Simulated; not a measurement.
## CdGa2Se4: pressure series

The parent structure is CdGa2Se4 (space group I-4, No. 82).

```
CELL_PARAMETERS angstrom
     -2.86313     2.86313     5.39049
      2.86313    -2.86313     5.39049
      2.86313     2.86313    -5.39049
ATOMIC_POSITIONS crystal
  Se 0.39539 0.41686 0.53253
  Se 0.58314 0.11567 0.97852
  Se 0.88433 0.86285 0.46747
  Se 0.13715 0.60461 0.02148
  Ga 0.75000 0.25000 0.50000
  Ga 0.50000 0.50000 0.00000
  Cd 0.00000 0.00000 0.00000
```

Cell and atoms are relaxed at each pressure.

The values are results of plane-wave PAW DFT at the PBEsol level (unnamed code 420 eV), without spin-orbit coupling, not measurements.

| change | band gap | volume per atom | electron mass |
|---|---|---|---|
| base | 1.37 eV | 25.25 Å³ | 0.18 mₑ along c, 0.11 mₑ across (at Γ) |
| pressure 0.9 GPa | 1.39 eV | 24.67 Å³ | 0.19 mₑ along c, 0.11 mₑ across (at Γ) |
| pressure 2.1 GPa | ___ | ___ | ___ |
| pressure 4.5 GPa | 1.42 eV | 22.93 Å³ | 0.23 mₑ along c, 0.11 mₑ across (at Γ) |
| pressure 9 GPa | 1.38 eV | 21.48 Å³ | – |

Question: Fill in the withheld entries from the trend.

Answer: 
- pressure 2.1 GPa, band gap: 1.40 eV
- pressure 2.1 GPa, volume per atom: 24.00 Å³
- pressure 2.1 GPa, electron mass: 0.20 mₑ along c, 0.11 mₑ across (at Γ)

Load acts through the strain it causes; cell and atoms are relaxed under it. Effective masses come from finite differences of ±0.01 Å⁻¹. Stability against distortions was not tested. Competing high-pressure phases were not computed.
